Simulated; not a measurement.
Start from W in the bcc (W type) structure (space group Im-3m, No. 229; a = 3.184 Å; relaxed with 0.1 eV smearing). Axes: x, y, z lie along the cube axes.

Method: DFT with PBE, PAW potentials and a 420 eV plane-wave cutoff, no spin-orbit coupling.

For the base:

| Property | Value |
|---|---|
| Pressure | 0.0 GPa |

It is then changed as follows: a pure shear with ε_xy = ε_yx = 0.0086, atoms relaxed at fixed cell.

### Question
What does the calculation give for the energy relative to the base and pressure after the change?

### Answer
The energy rises by 2.1 meV/atom; the pressure (mean of the normal stresses, compression positive) stays essentially unchanged (0.0 GPa against 0.1 GPa).

The cells carry an imposed strain or load. Whether these cells are dynamically stable was not tested. All final runs are without spin polarisation.
